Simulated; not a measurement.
**Surface energy of the Ga(100) slab, the mean of its two faces: levels of theory**

Consider the surface energy of the Ga(100) slab, the mean of its two faces. Reaction: 24 Ga (Cmce) → cell A.

A: a slab of Ga (Cmce) cut along (100), 24 atoms, rectangular cell of 7.74 × 4.58 Å (35.5 Å²), symmetry Pcca within 0.02 Å, 11.4 Å thick under 16 Å of vacuum, in-plane vectors held at the crystal's; planes from bottom to top: Ga4 × 6; all atoms within 0.5 Å of the crystal's sites, so no reconstruction; spin state with PBE: run without spin.

Setting: static, neutral cells (PAW) whose structures rest at the PBE level. The program runs with its PAW set soft_1. Other levels take these structures. The lattices are those relaxed with PBE, so at other levels the solids can be strained, which adds to the spread. Larger cells are relaxed from a start prepared with the learned potential CHGNet till forces fall under 0.03 eV/Å, which some starts already meet. A dispersion term (D3(BJ), or D4 for r2SCAN) was computed beside these levels and is taken off wherever the name lacks it. Space groups of crystals are read within 0.01 Å.

```json
[
 {"Functional": "PBE", "value (J/m²)": "0.46"},
 {"Functional": "PBE+D3(BJ)", "value (J/m²)": "0.72"},
 {"Functional": "LDA", "value (J/m²)": "0.68"},
 {"Functional": "PBEsol", "value (J/m²)": "0.62"},
 {"Functional": "RPBE", "value (J/m²)": "(withheld)"},
 {"Functional": "r2SCAN+D4", "value (J/m²)": "(withheld)"}
]
```

What belongs in the gaps?


- RPBE, value (J/m²): 0.34
- r2SCAN+D4, value (J/m²): 0.74

The levels shown span 0.40 J/m², from RPBE (0.34) to r2SCAN+D4 (0.74).

Rough cost of one single point on cell A, against PBEsol's on the same shared machine and with each level's own mesh and cutoff: r2SCAN about 2 times.
